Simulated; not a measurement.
MgO (rock salt, lowered to Immm by the stress), r2SCAN, rigid bands run with an electronic-structure code: Condition of this run: uniaxial stress along [110] of 2 GPa (compression positive) (the target of the relaxation). band gap 5.70 eV, N_c = 5.59e18 cm⁻³ and N_v = 1.61e20 cm⁻³ at 300 K, conductivity masses along [001] of 0.373 mₑ (electrons) and 2.21 mₑ (holes). Take k_BT = 0.02585 eV.

**Question.** What thermal injection velocity √(2k_BT/πm) limits a ballistic channel along [001]?

**Answer.** 8.81e6 cm/s for electrons and 3.62e6 cm/s for holes, a ratio of √(m_h/m_e) = 2.43, for dilute carriers.

**Question.** A (001) film of it is 2 nm thick. Estimate the confinement energies in an infinite well.

**Answer.** ħ²π²/(2m t²) = 0.376 eV·nm²/(m/mₑ × t²) gives 252 meV for electrons and 42.5 meV for holes, so the gap would widen to about 5.99 eV. Finite barriers and nonparabolic bands lower this, and with several valleys or bands the heaviest mass along the normal sets the lowest level, not this average.

**Question.** Find the intrinsic carrier density and the intrinsic Fermi level.

**Answer.** n_i = √(N_c N_v) exp(−E_g/2k_BT) = 3.00e19 × exp(−110.24) = 4.0e-29 cm⁻³. The level lies (k_BT/2) ln(N_v/N_c) = 43 meV from mid-gap (positive towards the conduction band). Each 0.1 eV added to the gap lowers n_i by a factor of 6.9.

Rigid, parabolic bands with the computed gap; masses take one relaxation time for all states. Spin-orbit coupling is left out.
